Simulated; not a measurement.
Start from Yb in the fcc (Cu type) structure (space group Fm-3m, No. 225; a = 5.067 Å; relaxed with 0.1 eV smearing). Axes: x, y, z lie along the cube axes.

Structures relaxed with PBEsol (PAW; 420 eV plane waves; no spin-orbit coupling), earlier PAW set.

Base:

Simulated powder pattern, Cu Kα1, λ = 1.54056 Å (kinematic, ideal powder, no thermal factors, no anomalous dispersion; the 10 strongest lines at most, above 2 %, up to 2θ = 90°):

| 2θ (°) | I/Imax (%) | hkl |
|---|---|---|
| 30.53 | 100 | (111) |
| 35.40 | 51 | (200) |
| 50.93 | 37 | (220) |
| 60.55 | 44 | (311) |
| 63.55 | 13 | (222) |
| 74.89 | 6.0 | (400) |
| 82.99 | 19 | (331) |
| 85.66 | 17 | (420) |

After one change:

Simulated powder pattern, Cu Kα1, λ = 1.54056 Å (kinematic, ideal powder, no thermal factors, no anomalous dispersion; the 10 strongest lines at most, above 2 %, up to 2θ = 90°):

```csv
2θ (°),I/Imax (%)
30.59,100
32.06,89
35.90,66
37.19,30
49.70,13
52.65,45
60.38,30
62.99,40
63.67,13
63.85,13
```

**Question.** Name the change that was made.
A. biaxial strain −4.66 %, plane normal [110], relaxed out of plane
B. biaxial strain −2.00 %, plane normal [001], relaxed out of plane
C. uniaxial strain ε_yy = −2.84 %
D. uniaxial strain ε_yy = −0.80 %

**Answer.** A, biaxial strain −4.66 %, plane normal [110], relaxed out of plane. Its volume per atom is 30.25 Å³ against 32.53 Å³, and its space group is Immm (No. 71).

The state of the 4f shell was not checked for lower solutions. No phonon test of stability was made. The final runs are not spin-polarised.
